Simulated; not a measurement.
Consider interstitial As in silicon strained by -1.5 % along x and y, z held, charge state +1. The step: a concerted move, in which Si travels most; the atom moves 1.50 Å along (0.16, -0.15, 0.17) of the unit cell; the moving atom starts with neighbours As at 2.43; 2 Si at 2.33, Si at 2.54, Si at 2.55 Å and ends with As at 2.47; Si at 2.33, Si at 2.60, Si at 2.63, Si at 2.69, Si at 2.73, Si at 2.77 Å. DFT values are from the program (plane-wave PAW, 420 eV unless said) in a cell of 64 host sites, spin-restricted, static, with no finite-size correction. The charge state is imposed; whether it is stable for some Fermi level was not computed. Sites that were not tried may lie lower. The start lies 0.18 eV above the end of the step (PBE, 2×2×2 mesh). For the PBE band: the saddle point's order was not checked.

```tsv
Level	Forward barrier (eV)	Cost of the band or of the saddle's single point
PBE, a 2×2×2 k-point mesh shifted by half a step, band relaxed	0.21	roughly 50 core-minutes
PBE, a 3×3×3 k-point mesh shifted by half a step, same geometries	0.21	roughly 7 core-minutes
```

The program is an electronic-structure code.
